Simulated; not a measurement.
**CdTe with two functionals, tensor shear ε_xy = −1.02 %**

Take CdTe in the zinc blende structure (space group F-43m, No. 216; a = 6.618 Å) as the base. Axes: x, y, z lie along the cube axes.

(Cell as relaxed with PBE.)

Levels (PAW): PBE (420 eV, scalar-relativistic without spin-orbit coupling); r2SCAN (500 eV, spin-orbit coupling left out).

Each level relaxes its own structure.

```tsv
base	PBE	r2SCAN
volume per atom	36.23 Å³	35.25 Å³
lattice parameter a	6.618 Å	6.558 Å
band gap	0.59 eV	1.17 eV
```

The change: a pure shear with ε_xy = ε_yx = -0.0102, atoms relaxed at fixed cell.

| quantity | PBE | r2SCAN |
|---|---|---|
| shortest interatomic distance | 2.861 Å | ___ |
| pressure (mean of the normal stresses, compression positive) | 0.00 GPa | ___ |
| energy relative to the base (free energy F) | +0.9 meV/atom | ___ |

What does r2SCAN give?


- shortest interatomic distance, r2SCAN: 2.836 Å
- pressure (mean of the normal stresses, compression positive), r2SCAN: 0.00 GPa
- energy relative to the base (free energy F), r2SCAN: +0.9 meV/atom

PBE's shortest interatomic distance lies 0.025 Å above r2SCAN's (0.9 %); the two agree on the pressure and energy relative to the base. Neither level is exact; r2SCAN is the comparison here, not a measurement.

With Te present, leaving out spin-orbit coupling can change the band edges. The cells carry an imposed strain or load. Whether these cells are dynamically stable was not tested.
